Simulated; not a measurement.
Start from MgO in the rock salt structure (space group Fm-3m, No. 225).

```
CELL_PARAMETERS angstrom
      0.00000     2.12687     2.12687
      2.12687     0.00000     2.12687
      2.12687     2.12687     0.00000
ATOMIC_POSITIONS crystal
  Mg 0.00000 0.00000 0.00000
  O  0.50000 0.50000 0.50000
```

Cartesian axes are those of the cell as printed.

Method: PBE, scalar-relativistic without spin-orbit coupling.

For the base:

Band gap: 4.46 eV
Electron mass: 0.34 mₑ (at Γ)

Modification: a pure shear with ε_xy = ε_yx = 0.0114; the atoms relax in the strained cell.

Task: How does this affect the band gap?

Result: The band gap falls by 0.09 eV to 4.37 eV.

Task: What does the calculation give for the electron mass after the change?

Result: The electron mass stays 0.34 mₑ (at Γ).

Task: Predict the new stress.

Result: The stress (xx, yy, zz, yz, xz, xy; compression positive) comes out as (0.07, 0.07, -0.04, 0.00, 0.00, -3.23) GPa.

Effective masses come from finite differences of ±0.01 Å⁻¹. Gaps are read on the SCF mesh and a high-symmetry path. Whether these cells are dynamically stable was not tested.
